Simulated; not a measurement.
## YN, point defects

Take an 8-atom supercell of YN in the rock salt structure (space group Fm-3m, No. 225) at its relaxed geometry as the base.

```xyz
8
Lattice="-4.8957 0.0000 0.0000 0.0000 0.0000 4.8957 0.0000 4.8957 0.0000" Properties=species:S:1:pos:R:3 pbc="T T T"
N      0.0000     0.0000     0.0000
N     -2.4478     2.4478     0.0000
N     -2.4478     0.0000     2.4478
N      0.0000     2.4478     2.4478
Y     -2.4478     2.4478     2.4478
Y     -4.8957     4.8957     2.4478
Y     -4.8957     2.4478     4.8957
Y     -2.4478     4.8957     4.8957
```

One neutral defect a cell, atoms relaxed at fixed cell.

The values are results of r2SCAN (PAW, no SOC), not measurements.

| case | largest displacement of a host atom from its site in the perfect cell | pressure |
|---|---|---|
| perfect supercell | – | 0.0 GPa |
| Y on a N site (antisite), symmetric start | 0.00 Å | 19.4 GPa |
| Y interstitial (started 2.12 Å from the nearest host atom) | 0.34 Å | 41.9 GPa |
| H interstitial (started 2.12 Å from the nearest host atom) | 0.08 Å | 3.2 GPa |
| N vacancy | 0.00 Å | 0.4 GPa |

In so small a cell the defect repeats every few ångströms: this is an ordered compound, not a dilute defect. For the N vacancy and the antisite, each neighbouring Y atom lies midway between two images of the defect and symmetry holds every host atom in place, so their 0.00 Å says nothing about how atoms relax around an isolated defect. The mesh was chosen for an insulator and is coarse for any gapless case. Defects with a symmetric start kept the site's symmetry and may sit on a saddle; the others started slightly shaken. Seeded moments were not kept for Y on a N site (antisite), Y interstitial (started 2.12 Å from the nearest host atom), H interstitial (started 2.12 Å from the nearest host atom) and N vacancy.
